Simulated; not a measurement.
## Response to strain in TiS

The parent structure is TiS (space group R-3m, No. 166; a = 3.393 Å, c = 26.424 Å (hexagonal axes)). Axes: x lies along a and z along c of the hexagonal cell.

Strains are applied to the cell and any free atomic positions relax; under biaxial strain the out-of-plane vector relaxes too.

Level of theory: plane-wave PAW DFT at the PBEsol level (unnamed code 420 eV), scalar-relativistic without spin-orbit coupling.

Notes on the quantities. energy relative to the base: free energy F; pressure: mean of the normal stresses, compression positive.

```json
[
 {"case": "base", "energy relative to the base": "0 meV/atom", "volume per atom": "14.63 Å³", "pressure": "0.0 GPa"},
 {"case": "biaxial strain −2.07 %, plane normal [001], relaxed out of plane", "energy relative to the base": "+6.5 meV/atom", "volume per atom": "14.59 Å³", "pressure": "-0.7 GPa"},
 {"case": "biaxial strain −0.90 %, plane normal [001], relaxed out of plane", "energy relative to the base": "+1.5 meV/atom", "volume per atom": "14.49 Å³", "pressure": "1.2 GPa"},
 {"case": "biaxial strain +2.30 %, plane normal [001], relaxed out of plane", "energy relative to the base": "+9.6 meV/atom", "volume per atom": "15.01 Å³", "pressure": "-3.0 GPa"},
 {"case": "isotropic strain +0.86 %", "energy relative to the base": "+4.3 meV/atom", "volume per atom": "15.01 Å³", "pressure": "-3.5 GPa"}
]
```

Without a gap, meshes like the base's 16×16×16 leave anisotropic stresses uncertain by several tenths of a GPa, and small strain energies with them. At −2.07 % the cell relaxed onto another branch of the same space group, much longer along c and under in-plane tension despite the compressive strain, so this row does not continue the elastic response of the others. Whether these cells are dynamically stable was not tested. All final runs are without spin polarisation.
